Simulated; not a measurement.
Consider the following.

A slab with vacuum along the third vector:

```yaml
crystal:
  lattice:
    - [3.16473, 0.00000, 0.00000]
    - [0.00000, 4.47560, 0.00000]
    - [0.00000, 0.00000, 27.50000]
  atoms:
    - { symbol: C, position: [0.50000, 0.00000, 0.29854] }
    - { symbol: Ta, position: [0.50000, 0.50000, 0.30551] }
    - { symbol: C, position: [0.00000, 0.50000, 0.35552] }
    - { symbol: Ta, position: [0.00000, 0.00000, 0.35279] }
    - { symbol: C, position: [0.50000, 0.00000, 0.41411] }
    - { symbol: Ta, position: [0.50000, 0.50000, 0.41408] }
    - { symbol: C, position: [0.00000, 0.50000, 0.47118] }
    - { symbol: Ta, position: [0.00000, 0.00000, 0.47118] }
    - { symbol: C, position: [0.50000, 0.00000, 0.52882] }
    - { symbol: Ta, position: [0.50000, 0.50000, 0.52882] }
    - { symbol: C, position: [0.00000, 0.50000, 0.58589] }
    - { symbol: Ta, position: [0.00000, 0.00000, 0.58592] }
    - { symbol: C, position: [0.50000, 0.00000, 0.64448] }
    - { symbol: Ta, position: [0.50000, 0.50000, 0.64721] }
    - { symbol: C, position: [0.00000, 0.50000, 0.70146] }
    - { symbol: Ta, position: [0.00000, 0.00000, 0.69449] }
```

Slab: 16 atoms, C8Ta8, 11.1 Å thick at the start; k 12x9x1, smearing 0.1 eV, dipole-corrected; single point; on the structure that PBE left under its start's symmetry; no spin, no spin-orbit, no U.

Question: Estimate the surface energy (mean of both faces) that the program with r2SCAN, at the PBE geometry returns for this input.

Answer: 3.44 J/m²

Question: Estimate the work function of the top face that r2SCAN, at the PBE geometry returns for this input.

Answer: 4.07 eV
